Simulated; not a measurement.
An input (PBE, PAW, 420 eV (no spin-orbit coupling)):

Input:
```yaml
crystal:
  lattice:
    - [4.4120111259, 0, 0]
    - [2.2060055629, 3.8209137168, 0]
    - [2.2060055629, -1.2736379056, 3.5797918503]
  atoms:
    - { symbol: Ga, position: [0, 0, 0] }
    - { symbol: Sb, position: [0.5, 0.25, 0.75] }
basis: { ecutwfc: 420, ecutrho_ratio: 4, xc_grid: 2, fft_grid_basis: typed }
kpoints: { mp_grid: { grid: [13, 13, 13] } }
hamiltonian:
  xc: pbe
  dispersion: none
  pseudopotentials: { kind: paw }
scf: { occupations: { method: fermi_dirac, width: 0.05 } }
relax: { f_tol: 0.005, max_steps: 50, cell: { stress_tol: 0.01, fix: [a, b, gamma] } }
output: { forces: true, stress: true }
checkpoint: { write: state.ck, write_every: 1000 }
```

**Question.** Which symmetry and how many k-points will the program report, and about how many plane waves at Γ?

**Answer.** Space group R3m (ITA 160) with 6 operations, k-points 231 of 2197, and 1235 plane waves at Γ.

**Question.** And the final pressure?

**Answer.** -0.28 GPa (compression positive).

The cells carry an imposed strain or load. Whether these cells are dynamically stable was not tested. The final runs are not spin-polarised. The cell was made from GaSb in the zinc blende structure (space group F-43m, No. 216) by this change: biaxial strain +0.42 %, plane normal [111], relaxed out of plane.
